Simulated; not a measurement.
The reference is TiAl (space group P4/mmm, No. 123; a = 2.766 Å, c = 4.002 Å; relaxed with 0.1 eV smearing). Axes: x, y, z lie along a, b, c of the conventional cell.

Level of theory: LDA, PAW, 420 eV (without spin-orbit coupling).

Before the change:

| Item | Value |
|---|---|
| Shortest interatomic distance | 2.766 Å |

It is then changed as follows: compressive biaxial strain of 2.00 % in the plane normal to [001], as in epitaxy on a mismatched substrate; the out-of-plane cell vector and the atoms relax.

**Question.** Predict the new out-of-plane strain and in-plane stress.

**Answer.** The out-of-plane strain comes out as +2.15 %; the mean in-plane stress (compression positive) is +3.8 GPa.

No phonon test of stability was made. The final runs are not spin-polarised.
